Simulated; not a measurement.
Take GaPt (space group P2_13, No. 198; a = 4.903 Å; a cell from a computed database, its experimental status unchecked) as the base.

Perturbation: every Pt is replaced by W, then cell and atoms are relaxed.

Levels (PAW): PBEsol (420 eV, scalar-relativistic without spin-orbit coupling); PBEsol+SOC (420 eV, spin-orbit coupling included).

The geometry is relaxed with PBEsol.

```
Quantity          Result
---------------  -------
PBEsol pressure  0.0 GPa
```

**Question.** Predict the pressure from PBEsol+SOC.

**Answer.** The pressure goes from zero to 0.2 GPa.

Single points use the geometry relaxed with PBEsol. Differences between runs with and without spin-orbit coupling are approximate. Whether these cells are dynamically stable was not tested. As relaxed here, GaW is a hypothetical phase, not in the database extracts checked. The runs without spin-orbit coupling are not spin-polarised.
